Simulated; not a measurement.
Surface dipole of Cl on the unreconstructed (110) surface of bcc Mo against coverage, at the site 'hollow Mo-Mo-Mo', the lowest in the largest cell among the sites where it stayed whole and in place in three cells or more (slabs this thin don't tell apart sites within some 0.05 eV). Each cell holds one Cl; the change of the work function counts from the clean slab in the same cell, the adsorption energy from ½ Cl2(g) (no zero-point or thermal terms).

All values below come from PBE (plane waves to 420 eV, PAW).

Slabs of 4 planes (6.5 Å), the lower half held, dipole-corrected, Fermi-Dirac smearing 0.1 eV, no spin-orbit coupling.

| area an adsorbate A (Å²) | k-mesh | Δφ (eV) | E_ads (eV) | height (Å) | moment of the cell (μB) |
|---|---|---|---|---|---|
| 63.6 | 4x4 | -0.08 | -2.81 | 1.95 | no spin |
| 28.3 | 6x6 | -0.14 | -2.83 | 1.94 | no spin |
| 14.1 | 6x12 | -0.30 | -2.21 | 1.87 | no spin |

**Question.** Work out the dipole that each adsorbate adds along the outward normal, from the Helmholtz relation, and say how it changes with coverage.

**Answer.** A sheet of dipoles p at n = 1/A per area shifts the vacuum level, Δφ = −e n p/ε₀, so p = −ε₀ A Δφ/e with ε₀ = 0.005526 e/(V·Å) and 1 e·Å = 4.803 D. A = 63.6 Å²: p = 0.028 e·Å = 0.14 D. A = 28.3 Å²: p = 0.022 e·Å = 0.11 D. A = 14.1 Å²: p = 0.023 e·Å = 0.11 D. The dipole points out of the surface at every coverage (positive end outward, lowering the work function) and shows no clear change with coverage. The larger value in the first row is within the error of so thin a slab: in that cell the step between the vacuum levels of the two sides shifts by only -0.06 eV, against -0.08 eV for the work function.

Topping's model of dipoles that weaken each other is not fitted: it wants three cells n × n with a clear dipole that keeps its sign and shrinks with coverage.

Binding. From the thinnest to the densest layer E_ads moves by 0.60 eV: binding is weaker in the densest layer, and the rows between don't fall in order. The slabs are thin and the meshes differ from cell to cell, which leaves some hundredths of an eV open.
